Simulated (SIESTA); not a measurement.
SIESTA run on β-tin (Sn, 2 atoms in the cell, symmetry lowered to Imma by moving one atom): self-consistent single point.

Computed with GGA PBE, numerical atomic orbitals DZP, PseudoDojo PBE standard norm-conserving potentials (rewritten from UPF to PSML) in SIESTA.

```
CELL_PARAMETERS angstrom
     -2.92374     2.92374     1.59477
      2.92374    -2.92374     1.59477
      2.92374     2.92374    -1.59477
ATOMIC_POSITIONS crystal
  Sn 0.26568 0.76568 0.50000
  Sn 0.00000 0.00000 0.00000
```

Reference input (self-consistent single point, DFT, GGA PBE, numerical atomic orbitals DZP, PseudoDojo PBE standard norm-conserving potentials (rewritten from UPF to PSML)): XC.functional = GGA; XC.authors = PBE; potentials = PseudoDojo PBE standard; PAO.BasisSize = DZP; PAO.EnergyShift = 0.01 Ry; MeshCutoff = 400 Ry; kgrid.MonkhorstPack = 6 6 6; OccupationFunction = MP; OccupationMPOrder = 0; ElectronicTemperature = 1160.45 K; MaxSCFIterations = 150; SCF.Mixer.Method = Pulay. This run's input differs from it in these lines:

```diff
@@ -27,9 +27,8 @@
 %block kgrid.MonkhorstPack
-    6   0   0  0.0
-    0   6   0  0.0
-    0   0   6  0.0
+   10   0   0  0.0
+    0  10   0  0.0
+    0   0  10  0.0
 %endblock kgrid.MonkhorstPack
-OccupationFunction           MP
-OccupationMPOrder            0
-ElectronicTemperature        1160.45 K
+OccupationFunction           FD
+ElectronicTemperature        116.05 K
```

Output, abridged:

```
        iscf     Eharris(eV)        E_KS(eV)     FreeEng(eV)     dDmax    Ef(eV) dHmax(eV)
   scf:    1    -4288.402124    -4288.425486    -4288.425876  0.849935 -3.255809  2.847386
   scf:    2    -4288.549434    -4288.488123    -4288.488503  0.017682 -3.289876  2.450771
   scf:    3    -4288.789797    -4288.661538    -4288.662032  0.099310 -3.495104  0.040156
   scf:    4    -4288.661580    -4288.661560    -4288.662053  0.000433 -3.495993  0.029480
   scf:    5    -4288.661639    -4288.661604    -4288.662103  0.001508 -3.498488  0.004177
   scf:    6    -4288.661602    -4288.661603    -4288.662103  0.000429 -3.497817  0.004595
   scf:    7    -4288.661606    -4288.661605    -4288.662104  0.000170 -3.498124  0.000790
   scf:    8    -4288.661606    -4288.661605    -4288.662104  0.000030 -3.498176  0.000124
SCF Convergence by DM+H criterion
max |DM_out - DM_in|         :     0.0000295292
max |H_out - H_in|      (eV) :     0.0001238180
SCF cycle converged after 8 iterations

Using DM_out to compute the final energy and forces

siesta: E_KS(eV) =            -4288.6616

siesta: E_KS - E_eggbox =     -4288.6616

siesta: Atomic forces (eV/Ang):
     1    0.000061    0.000123   -0.031914
     2   -0.000083    0.000085    0.031823
   Tot   -0.000022    0.000208   -0.000091
   Max    0.031914
   Res    0.018399    sqrt( Sum f_i^2 / 3N )
   Max    0.031914    constrained

Stress tensor Voigt[x,y,z,yz,xz,xy] (kbar):      -30.84      -39.89      -12.31        0.01        0.01        0.22
(Free)E + p*V (eV/cell)    -4287.7199
Target enthalpy (eV/cell)    -4288.6621

siesta: Program's energy decomposition (eV):
siesta: FreeEng =     -4288.662104

   [... lines left out ...]
siesta: Cell volume =         54.530193 Ang**3
siesta:          27.68248789         27.94491202  kBar
   [... lines left out ...]

              0.092   0.189
   2 14.000   1.320   0.190   0.462   0.414   0.468   0.185   0.175   0.178
              2.014   2.007   2.002   2.007   2.002   0.045   0.084   0.166

              0.092   0.189

mulliken: Qtot =       28.000

Mulliken Atomic Populations:
Atom #   charge [q] valence [e]  Species
     1    -0.000012   14.000012  Sn
     2     0.000012   13.999988  Sn
 Total     0.000000
```

The run converged in 8 iterations. Against the reference run the free energy falls by 5.1 meV/atom, the pressure stays near 2.77 GPa while the zz stress (positive for compression) goes from 0.59 to 1.23 GPa and the largest force moves little (0.034 to 0.032 eV/Å).

The starting cell has typed, rounded lattice constants, without a prior relaxation at this level. Its lattice was rescaled by up to half a per cent. One atom was moved a little off its site on purpose. Values carry the incompleteness of an atom-centred basis.

Cost on one core of a shared machine: roughly 50 s.
